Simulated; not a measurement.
# Worked sum: energy change from cell B to cell A (H put in, 1 F replaced by O, in a slab cell with four atoms a plane)

Consider the energy change from cell B to cell A (H put in, 1 F replaced by O, in a slab cell with four atoms a plane). Reaction: cell B + H2O (gas) → cell A + HF (gas). Negative: the products are lower in energy.

A: a slab of CaF2 (fluorite, Fm-3m) cut along (111), 49 atoms, hexagonal cell of 7.79 Å (52.6 Å²), symmetry P3m1, 12.3 Å thick under 16 Å of vacuum, in-plane vectors held at the crystal's; planes from bottom to top: F4 | Ca4 | F4 × 2 | Ca4 | F4 × 2 | Ca4 | F4 × 2 | Ca4 | OF3 | H, its two faces unlike (dipole correction applied); added, foreign or displaced atoms, above the top plane and within the planes: OH bound through O to 3 Ca at 2.47 Å; spin state with PBE: run without spin.

B: a slab of CaF2 (fluorite, Fm-3m) cut along (111), 48 atoms, hexagonal cell of 7.79 Å (52.6 Å²), symmetry P-3m1, 11.2 Å thick under 16 Å of vacuum, in-plane vectors held at the crystal's; planes from bottom to top: (F4 | Ca4 | F4) × 4; all atoms within 0.5 Å of the crystal's sites, so no reconstruction; spin state with PBE: run without spin.

Method: PAW, neutral cells at 0 K with nuclei at rest, on structures from PBE. The program runs with its default PAW set. Other levels take these structures. The lattices are those relaxed with PBE, so at other levels the solids can be strained, which adds to the spread. Larger cells are relaxed from a start prepared with the learned potential CHGNet, on a coarser mesh till forces fall under 0.03 eV/Å, which some starts already meet. A dispersion term (D3(BJ), or D4 for r2SCAN) was computed beside these levels and is taken off wherever the name lacks it. Cell A has symmetry P3m1 and got no random move, so less symmetric positions, which may lie lower, weren't tried.

Total energies of the cells in eV, at zero smearing width. They compare only within one column; the weights balance every element.

```json
[
 {"cell": "A: CaF2(111) slab with OH", "atoms": "49", "weight": "+1", "PBE": "-54808.78344", "LDA": "-53636.96932"},
 {"cell": "B: CaF2(111) slab", "atoms": "48", "weight": "−1", "PBE": "-55034.53129", "LDA": "-53860.54083"},
 {"cell": "HF (gas)", "atoms": "2", "weight": "+1", "PBE": "-824.20259", "LDA": "-809.04966"},
 {"cell": "H2O (gas)", "atoms": "3", "weight": "−1", "PBE": "-599.22149", "LDA": "-586.15620"}
]
```

PBE: (-54808.78344) − (-55034.53129) + (-824.20259) − (-599.22149) = 0.767 eV.

LDA: (-53636.96932) − (-53860.54083) + (-809.04966) − (-586.15620) = 0.678 eV.

What follows from the PBE value: Per mole of the reaction as written, 0.767 eV × 96.485 = 74.0 kJ.
